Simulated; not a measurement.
I4mm Co5Ge7: pressure series

Consider Co5Ge7 (space group I4mm, No. 107; run as non-magnetic; a known phase of the Co–Ge system).

```xyz
12
Lattice="-3.8197 3.8197 2.9020 3.8197 -3.8197 2.9020 3.8197 3.8197 -2.9020" Properties=species:S:1:pos:R:3 pbc="T T T"
Ge     1.6406    -1.6406     2.8666
Ge     2.1791     2.1791    -0.0354
Ge    -1.6406     1.6406     2.8666
Ge     1.6406     1.6406     2.8666
Ge     3.8197     0.0000     0.4602
Ge     0.0000     3.8197     0.4602
Ge     0.0000     0.0000     0.5847
Co     1.9728     3.8197     1.8612
Co     3.8197    -1.9728     1.8612
Co    -1.9728     3.8197     1.8612
Co     3.8197     1.9728     1.8612
Co     0.0000     0.0000     2.8813
```

Cell and atoms are relaxed at each pressure.

Method: PBE, spin-orbit coupling left out.

Notes on the quantities. enthalpy: H = E + PV relative to the base's energy.

| variant | enthalpy | c/a ratio | lattice parameter a |
|---|---|---|---|
| base | – | 0.760 | 763.9 pm |
| pressure −2 GPa | -0.18 eV/atom | 0.760 | 767.5 pm |
| pressure −1 GPa | -0.09 eV/atom | 0.760 | 765.7 pm |
| pressure 0.3 GPa | +0.03 eV/atom | 0.760 | 763.4 pm |
| pressure 0.7 GPa | +0.06 eV/atom | 0.760 | 762.8 pm |
| pressure 1.5 GPa | +0.13 eV/atom | 0.759 | 761.4 pm |
| pressure 3 GPa | +0.26 eV/atom | 0.759 | 759.1 pm |
| pressure 5 GPa | +0.43 eV/atom | 0.758 | 756.1 pm |
| pressure 7.5 GPa | +0.64 eV/atom | 0.758 | 752.7 pm |
| pressure 10 GPa | +0.85 eV/atom | 0.757 | 749.4 pm |

Load acts through the strain it causes; cell and atoms are relaxed under it. No phonon test of stability was made. No other phases were tried under pressure. Starting moments died away, wholly or in part, for the base; another magnetic solution may exist. All final runs are without spin polarisation. An odd electron count without spin: Co5Ge7.
